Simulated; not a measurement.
```yaml
crystal:
  lattice:
    - [4.04775, 0.00000, 0.00000]
    - [0.00000, 6.64665, 0.00000]
    - [0.00000, 0.00000, 29.02196]
  atoms:
    - { symbol: In, position: [0.00000, 0.00907, 0.00264] }
    - { symbol: P, position: [0.00000, 0.38608, 0.99556] }
    - { symbol: In, position: [0.50000, 0.49519, 0.04157] }
    - { symbol: P, position: [0.50000, 0.87704, 0.04538] }
    - { symbol: In, position: [0.50000, 0.99909, 0.12943] }
    - { symbol: P, position: [0.50000, 0.37948, 0.12598] }
    - { symbol: In, position: [0.00000, 0.49813, 0.17110] }
    - { symbol: P, position: [0.00000, 0.87879, 0.17435] }
    - { symbol: In, position: [0.00000, 0.99813, 0.25842] }
    - { symbol: P, position: [0.00000, 0.37879, 0.25517] }
    - { symbol: In, position: [0.50000, 0.49909, 0.30009] }
    - { symbol: P, position: [0.50000, 0.87948, 0.30354] }
    - { symbol: In, position: [0.50000, 0.99519, 0.38796] }
    - { symbol: P, position: [0.50000, 0.37704, 0.38415] }
    - { symbol: In, position: [0.00000, 0.50907, 0.42688] }
    - { symbol: P, position: [0.00000, 0.88608, 0.43396] }
    - { symbol: Zn, position: [0.00000, 0.99142, 0.51112] }
    - { symbol: Se, position: [0.00000, 0.36986, 0.51425] }
    - { symbol: Zn, position: [0.50000, 0.50325, 0.55410] }
    - { symbol: Se, position: [0.50000, 0.87502, 0.55368] }
    - { symbol: Zn, position: [0.50000, 0.99876, 0.63413] }
    - { symbol: Se, position: [0.50000, 0.37344, 0.63419] }
    - { symbol: Zn, position: [0.00000, 0.49965, 0.67452] }
    - { symbol: Se, position: [0.00000, 0.87375, 0.67456] }
    - { symbol: Zn, position: [0.00000, 0.99965, 0.75501] }
    - { symbol: Se, position: [0.00000, 0.37375, 0.75496] }
    - { symbol: Zn, position: [0.50000, 0.49876, 0.79539] }
    - { symbol: Se, position: [0.50000, 0.87344, 0.79533] }
    - { symbol: Zn, position: [0.50000, 0.00325, 0.87543] }
    - { symbol: Se, position: [0.50000, 0.37502, 0.87585] }
    - { symbol: Zn, position: [0.00000, 0.49142, 0.91840] }
    - { symbol: Se, position: [0.00000, 0.86986, 0.91527] }
```

Methods: PBE (plane waves to 420 eV, PAW); HSE06 (plane waves to 420 eV, PAW); HSE06 with spin-orbit coupling (plane waves to 420 eV, PAW). Geometries and values that name no level are of the first. Values not marked SOC have no spin–orbit coupling; PBE gaps are too small against experiment. Its k-point mesh 6×4×1, Fermi–Dirac width 0.01 eV. HSE06 ran on meshes of its own (5×3×3, 4×3×1); its edges and gaps are taken over the mesh and over extra points off it, mostly where PBE has its edges.

Task: This cell holds two materials in layers. Name them, and give its gap and band alignment.

Result: A (10-10) superlattice of 4 layers of InP and 4 of ZnSe (both in the wurtzite type), in-plane lattice that of ZnSe; the cell holds In8P8Zn8Se8 (InP and ZnSe held in this type, which need not be the stable form). Offsets are the edge of ZnSe less that of InP.
The strain of bulk InP held on this lattice, in plane and along the normal is -3.80 and -3.69 %, then +2.89 %. The PBE gap of the superlattice over the mesh and listed points off it is 0.62 eV. The HSE06+SOC gap of the superlattice over the mesh and listed points off it is 1.47 eV, the valence offset, ZnSe less InP (PBE) comes out as -0.64 eV and the valence offset, ZnSe less InP (HSE06 edges on the PBE line-up) is -0.86 eV.
